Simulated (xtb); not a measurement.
xtb 6.7.1, GFN2-xTB: Zr(OMe)2(NMe2)(Cp) (C[O][Zr+]([O]C)[N](C)C.c1cc[cH-]c1), 30 atoms. The geometry is a generated start, not checked to be a minimum at this level.

* **method**: GFN2-xTB
* **--acc**: 1 (default)
* **--etemp (K)**: 300 (default)
* **detailed input (--input)**: none: ANC optimiser, Lindh (1995) Hessian, microcycle=20, maxdispl=1.0, hlow=0.01 (default)
* **basis functions**: 75
* **valence electrons**: 74

```xyz
30

Zr    -0.1684    -0.1183     0.1444
O      0.0216    -0.2638    -1.7396
C     -0.2608    -1.4924    -2.3305
H     -1.3094    -1.5255    -2.6850
H      0.3900    -1.6455    -3.2083
H     -0.0943    -2.3376    -1.6280
O      1.0306    -1.4583     0.7536
C      2.2454    -1.7121     0.1215
H      2.3626    -1.1001    -0.7964
H      3.0876    -1.4928     0.8023
H      2.3139    -2.7793    -0.1579
N      0.7345     1.6595     0.5050
C      0.6608     2.5171    -0.6682
C      2.1095     1.5888     0.9706
H      0.9866     3.5430    -0.4208
H      1.3059     2.1506    -1.4957
H     -0.3761     2.5630    -1.0287
H      2.8055     1.2389     0.1780
H      2.4610     2.5848     1.2938
H      2.1696     0.9103     1.8311
C     -2.3553    -1.3313     0.3742
C     -2.6590    -0.0548    -0.1527
C     -2.3266     0.9103     0.8230
C     -1.8104     0.2312     1.9532
C     -1.8357    -1.1549     1.6765
H     -2.5988    -2.2842    -0.0850
H     -3.1743     0.1416    -1.0879
H     -2.5411     1.9723     0.7723
H     -1.5712     0.6879     2.9078
H     -1.6037    -1.9487     2.3774
```

Charge 0 and multiplicity 1 are set for this test and not shown to be the ground state.

The structure is relaxed from this start with --opt LEVEL for the levels crude, sloppy, loose, lax, normal, tight, vtight, extreme, once each. Up to the end of the extreme run atoms move by at most 1.4 Å along an axis.

Q: Which level is enough to come within 1 meV of the tightest end point?

A: vtight: 185 cycles against 185, ending 0.000 meV above.

```json
[
 {"level": "crude", "cycles": "1", "energy above the extreme run (meV)": "29", "gradient norm (eV/Å)": "0.14"},
 {"level": "sloppy", "cycles": "1", "energy above the extreme run (meV)": "29", "gradient norm (eV/Å)": "0.14"},
 {"level": "loose", "cycles": "1", "energy above the extreme run (meV)": "29", "gradient norm (eV/Å)": "0.14"},
 {"level": "lax", "cycles": "2", "energy above the extreme run (meV)": "29", "gradient norm (eV/Å)": "0.059"},
 {"level": "normal", "cycles": "6", "energy above the extreme run (meV)": "28", "gradient norm (eV/Å)": "0.038"},
 {"level": "tight", "cycles": "122", "energy above the extreme run (meV)": "3.9", "gradient norm (eV/Å)": "0.0065"},
 {"level": "vtight", "cycles": "185", "energy above the extreme run (meV)": "under 0.01", "gradient norm (eV/Å)": "0.0013"},
 {"level": "extreme", "cycles": "185", "energy above the extreme run (meV)": "—", "gradient norm (eV/Å)": "0.0013"}
]
```
